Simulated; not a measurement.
We consider cubic perovskite TlCdF₃, described by PBE0 (PAW).

Numerical settings: plane-wave cutoff 460 eV, 6×6×6 k mesh, Fermi–Dirac smearing 0.01 eV, scalar-relativistic PAW data made under PBE.

Computed at the level's own relaxed cell.

### Question
What does this level give for the smallest direct gap on the k points sampled, bulk modulus and volume per atom?

### Answer

- smallest direct gap on the k points sampled: 6.24 eV
- bulk modulus: 62.2 GPa
- volume per atom: 17.56 Å³/atom

Spin–orbit coupling is not included; with these elements it can move the gap by several tenths of an eV or more.

The program is an electronic-structure code.
